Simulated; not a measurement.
C on the 1x1 (0001) surface of hcp Ru, one in a 2x1 cell, started at the site 'bridge Ru-Ru (span 2.7 Å)'

Method: PBE (plane waves to 420 eV, PAW).

Set-up: 9 atoms, 6.3 Å thick at the start under the adsorbate (thin: gaps and levels are the slab's own); mesh 6x12x1; 0.1 eV smearing; dipole correction on; 4 atoms held, the rest relaxed; held to the start's symmetry, so lower structures may exist; no spin, no spin-orbit, no U, no dispersion correction. At the end it is bonded to 3 Ru. In PBE it is, or lies within 0.03 eV of, the lowest of the starts that converged.

- adsorption energy against an atom of graphite = 0.77 eV
- work function of the top face = 5.81 eV
- change of the work function = 0.81 eV
- change of the step from the bottom to the top vacuum level, against the clean slab = 0.84 eV
- energy released by relaxation = 2.56 eV
- height of the binding atom over the mean of the host atoms within 0.3 Å of the top one = 1.076 Å
- nearest host atoms of the binding atom = Ru at 1.89 Å, two Ru at 1.94 Å, Ru at 3.24 Å
- largest move of a host atom = 0.17 Å
- note = in the relaxation the adsorbate left its starting site by 0.9 Å
- cost = roughly 4 core-minutes

A negative adsorption energy means that the adsorbate is more stable on the surface than in its reference.
